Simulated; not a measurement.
The complex Mg on the Ga site + 1 H in metastable zinc-blende GaN (the Ga site; H at the bond centre) and its isolated parts, with the Fermi level 0.80 eV above the valence-band maximum, each in its stable bound charge state.

The numbers are results of PBE, PAW (plane waves to 420 eV), not measurements. Set-up: 64-site cell; 2×2×2 shifted k-points; host gap 1.54 eV; charged states image-corrected; finite-size errors of tenths of an eV; flagged in the runs: for the complex a strain field that reaches the edge of the cell, for the H interstitial a doubtful potential alignment.

```json
[
 {"defect": "Mg on the Ga site", "charge": "−1", "E_f, elements as references (eV)": "0.39"},
 {"defect": "H interstitial [started in the void with 4Ga nearest; relaxed to bond with one N at 1.04 Å]", "charge": "+1", "E_f, elements as references (eV)": "0.89"}
]
```

Q: Is the complex bound, by how much, and in which charge state?

A: The complex has charge 0 and E_f = 0.46 eV: 0.39 + 0.89 − (0.46) = 0.82 eV, bound.
